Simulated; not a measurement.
CO on the 1x1 (0001) surface of corundum (cut with top plane Al), one in a 1x1 cell, started at the site 'top Al'

Host crystal: corundum, with a band gap (PBE, scalar-relativistic without spin-orbit coupling).

Method: HSE06, at the PBE geometry (plane waves to 420 eV, PAW).

Set-up: 22 atoms, 6.7 Å thick at the start under the adsorbate (thin: gaps and levels are the slab's own); mesh 4x4x1; 0.01 eV smearing; dipole correction on; single point; on the structure that PBE left under its start's symmetry; no spin, no spin-orbit, no U, no dispersion correction. At the end it is bonded to Al. In PBE it is, or lies within 0.03 eV of, the lowest of the starts that converged; the order may differ at this level.

The adsorption energy against CO(g) at the same level is -0.39 eV and the gap of the slab on its k-mesh is 3.64 eV. The highest filled level below the top vacuum level comes out as 5.45 eV and the change of the step from the bottom to the top vacuum level, against the clean slab is -2.24 eV. The height of the binding atom over the mean of the host atoms within 0.3 Å of the top one comes out as 2.359 Å. The nearest host atoms of the binding atom is Al at 2.18 Å, O at 2.96 Å, O at 2.96 Å, the caution is the clean host was not checked against rearrangement in a larger or rattled cell and the cost comes out as about 9 core-minutes (a rough figure).

A negative adsorption energy means that the adsorbate is more stable on the surface than in its reference.
